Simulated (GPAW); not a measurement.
## Several settings converged on ZrS₂ (P-3m1, 3 atoms in the cell)

```yaml
crystal:
  lattice:
    - [1.83549, -3.17916, 0.00000]
    - [1.83549, 3.17916, 0.00000]
    - [0.00000, 0.00000, 5.83746]
  atoms:
    - { symbol: Zr, position: [0.00000, 0.00000, 0.00000] }
    - { symbol: S, position: [0.33333, 0.66667, 0.25000] }
    - { symbol: S, position: [0.66667, 0.33333, 0.75000] }
```

Base method: PBE, GPAW PAW datasets PBE (gpaw-data 1.0.1) (plane waves; GPAW).

Base settings: mode = pw; ecut = 600 eV; xc = PBE; kpts = 4 4 2; mesh shift (steps) = 0 0 0; occupations.name = fermi-dirac; occupations.width = 0.02 eV; nbands = -8; convergence.bands = -6; symmetry.symmorphic = false.

The count of work is k-points × plane waves × bands × iterations; it is no time. Core times come from one kind of shared machine, to one figure; runs under 30 s give none.

**The force threshold of a relaxation**

On ZrS2 (P3m1, 3 atoms in the cell): one atom moved by 0.15 angstrom.

In this ladder: convergence.density = 1e-05 e/electron; optimizer = BFGS.

The mesh stays at the base's, so the ladder's end is converged at best in this setting alone.

Only quantities that move along the ladder and can be compared are tabulated; the gap is left out on so coarse a mesh.

| fmax | free energy less the last step's (meV/atom) | largest force left (eV/Å) | relaxation steps |
|---|---|---|---|
| 0.2 eV/Å | 0.25 | 0.1044 | 2 |
| 0.1 eV/Å | 0.18 | 0.0816 | 3 |
| 0.05 eV/Å | 0.00 | 0.0132 | 4 |
| 0.03 eV/Å | 0.00 | 0.0132 | 4 |
| 0.02 eV/Å | 0.00 | 0.0132 | 4 |
| 0.01 eV/Å | 0.00 | 0.0032 | 5 |
| 0.005 eV/Å | 0.00 | 0.0032 | 5 |
| 0.002 eV/Å | 0.00 | 0.0010 | 6 |
| 0.001 eV/Å | 0.00 | 0.0010 | 6 |

Coarsest fmax that holds the largest force left within 0.02 eV/Å of the last step, with all finer ones: 0.05 eV/Å; the step before is off by 0.081 eV/Å.

Coarsest fmax that holds the free energy within 0.1 meV/atom of the last step, with all finer ones: 0.05 eV/Å; the step before is off by 0.18 meV/atom.

**The size of the supercell around a displaced atom**

On ZrS2 (P-3m1, 3 atoms in the cell), and larger cells.

Steps: 1 x 1 x 1 supercell, one Zr atom moved by 0.02 angstrom along z; 2 x 1 x 1 supercell, one Zr atom moved by 0.02 angstrom along z; and so on, with the mesh thinned in proportion.

Only quantities that move along the ladder and can be compared are tabulated.

```tsv
atoms	largest change of a force by the displacement (eV/Å)	count of work / last	core time / last (rough)
3	0.2728	0.061	–
6	0.1802	0.30	0.3
12	0.1282	0.45	0.5
24	0.1329	1.0	1
```

Smallest size that holds the largest change of a force by the displacement within 0.002 eV/Å: not settled: the last two steps still differ by 0.0047 eV/Å, over half the tolerance, so the ladder does not show it.

On the base run: the starting cell has typed, rounded lattice constants, without a prior relaxation at this level. Its lattice was rescaled by up to half a per cent.
